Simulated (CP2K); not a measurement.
# A short convergence ladder for Li₃N (P6/mmm, 4 atoms in the cell)

```yaml
crystal:
  lattice:
    - [3.63175, 0.00000, 0.00000]
    - [-1.81587, 3.14519, 0.00000]
    - [0.00000, 0.00000, 3.85065]
  atoms:
    - { symbol: Li, position: [0.33333, 0.66667, 0.00000] }
    - { symbol: Li, position: [0.66667, 0.33333, 0.00000] }
    - { symbol: Li, position: [0.00000, 0.00000, 0.50000] }
    - { symbol: N, position: [0.00000, 0.00000, 0.00000] }
```

Base method: PBE, GPW, DZVP-MOLOPT-SR-GTH basis, GTH-PBE potentials (GTH_POTENTIALS) run with CP2K.

Base settings: CUTOFF = 400 Ry; REL_CUTOFF = 50 Ry; SMEAR/METHOD = FERMI_DIRAC; ELECTRONIC_TEMPERATURE = 116.05 K; KPOINTS/SCHEME = MONKHORST-PACK 4 4 3; GAMMA_CENTERED = T; XC_FUNCTIONAL = PBE; Li/BASIS_SET = DZVP-MOLOPT-SR-GTH; Li/POTENTIAL = GTH-PBE-q3; N/BASIS_SET = DZVP-MOLOPT-SR-GTH.

Core times come from one kind of shared machine, to one figure; runs under 30 s give none.

**The size of the supercell around a displaced atom**

On Li₃N (P6/mmm, 4 atoms in the cell), and larger cells.

Steps: 1 x 1 x 1 supercell, one Li atom moved by 0.02 angstrom along z; 2 x 1 x 1 supercell, one Li atom moved by 0.02 angstrom along z; then 2 x 2 x 1, with the mesh thinned in proportion. The moved atom is a Li in the plane of the N atoms, not the Li between the planes. The cell grows only in the plane: along z it stays one cell thick, so the moved atom's images along z move with it at every step, and convergence in that direction isn't tested.

Only quantities that move along the ladder and can be compared are tabulated.

| atoms | largest change of a force by the displacement (eV/Å) | core time / last (rough) |
|---|---|---|
| 4 | 0.0466 | 0.3 |
| 8 | 0.0403 | 0.5 |
| 16 | 0.0407 | 1 |

Among these in-plane sizes, the smallest that holds the largest change of a force by the displacement within 0.002 eV/Å of the last step, with all finer ones: 8; the step before is off by 0.0058 eV/Å.

On the base run: the starting cell has typed, rounded lattice constants, without a prior relaxation at this level. Its lattice was rescaled by up to half a per cent. Values carry the incompleteness of an atom-centred basis.

Geometry of the last step, against that cell: 2 x 2 x 1 supercell, one Li atom moved by 0.02 angstrom along z.
